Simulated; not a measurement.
**Pressure series in CaF2**

Base system: CaF2 in the fluorite structure (space group Fm-3m, No. 225; a = 5.4205 Å).

Cell and atoms are relaxed at each pressure.

The values are results of PBEsol, no spin-orbit coupling, not measurements.

Notes on the quantities. band gap: an upper bound: an edge found on the path is not a true extremum; the base alone; enthalpy: H = E + PV relative to the base's energy.

```
change            band gap  volume per atom       enthalpy
----------------  --------  ---------------  -------------
base               7.25 eV         13.27 Å³              –
pressure −2 GPa    7.11 eV         13.60 Å³  -0.17 eV/atom
pressure −1 GPa    7.18 eV         13.43 Å³  -0.08 eV/atom
pressure 3 GPa     7.44 eV         12.85 Å³  +0.24 eV/atom
pressure 7 GPa     7.66 eV         12.39 Å³  +0.56 eV/atom
pressure 15 GPa    8.04 eV         11.66 Å³  +1.16 eV/atom
pressure 30 GPa    8.60 eV         10.72 Å³  +2.20 eV/atom
pressure 50 GPa    8.80 eV          9.88 Å³  +3.49 eV/atom
pressure 75 GPa    8.97 eV          9.14 Å³  +4.97 eV/atom
pressure 100 GPa   9.11 eV          8.61 Å³  +6.35 eV/atom
```

Load acts through the strain it causes; cell and atoms are relaxed under it. No phonon test of stability was made. No other phases were tried under pressure.
